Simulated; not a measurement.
We look at the strain energy of InP, cell A over cell B. The value is E(A) − E(B), in meV per atom.

A: InP (wurtzite, P6₃mc), 4 atoms in the cell, strained: lattice held at the given values; this is a cell whose start was taken from, or built on, an entry of a structure database, and that this text hasn't matched to a measured one, k-point mesh 9×9×4 on the run's own vectors.
```xyz
4
Lattice="4.0014 0.0000 0.0000 -2.0007 3.4653 0.0000 0.0000 0.0000 6.9768" Properties=species:S:1:pos:R:3 pbc="T T T"
In     2.0007     1.1551     3.5296
In     0.0000     2.3102     0.0412
P      2.0007     1.1551     6.0635
P      0.0000     2.3102     2.5751
```

B: InP (wurtzite, P6₃mc), 4 atoms in the cell, strained: lattice held at the given values; this is a cell whose start was taken from, or built on, an entry of a structure database, and that this text hasn't matched to a measured one, k-point mesh 8×8×5 on the run's own vectors.
```yaml
crystal:
  lattice:
    - [4.16811, 0.00000, 0.00000]
    - [-2.08405, 3.60969, 0.00000]
    - [0.00000, 0.00000, 6.83999]
  atoms:
    - { symbol: In, position: [0.66667, 0.33333, 0.50020] }
    - { symbol: In, position: [0.33333, 0.66667, 0.00020] }
    - { symbol: P, position: [0.66667, 0.33333, 0.87480] }
    - { symbol: P, position: [0.33333, 0.66667, 0.37480] }
```

Plane-wave PAW calculations with the program, its PAW set soft_1, cutoff 420 eV, 500 eV for r2SCAN. The structures are at rest with PBE, within the held lattices; other levels are single points on them. HSE06 runs on coarser k-point meshes, mended by the PBE difference between the two meshes. Neutral cells; Fermi-Dirac smearing of at most 0.05 eV in the solids, energies taken to zero width. The lattices are those relaxed with PBE or held as stated, so at other levels the solids can be strained, which adds to the spread. A dispersion term (D3(BJ), or D4 for r2SCAN) was computed beside these levels and is taken off wherever the name lacks it. Space groups of crystals are read within 0.01 Å. No zero-point or thermal terms. Spin-orbit coupling is left out.

Task: What is the computed value (r2SCAN)?

Result: 41 meV/atom for A less B, so InP (wurtzite, P6₃mc) (B) lies lower.

Task: List the value at the remaining levels and say how far they part.

Result: 
```json
[
 {"Method": "PBE", "value (meV/atom)": "55", "less r2SCAN": "14"},
 {"Method": "HSE06", "value (meV/atom)": "40", "less r2SCAN": "-1"}
]
```

The levels shown span 15 meV/atom, from HSE06 (40) to PBE (55).
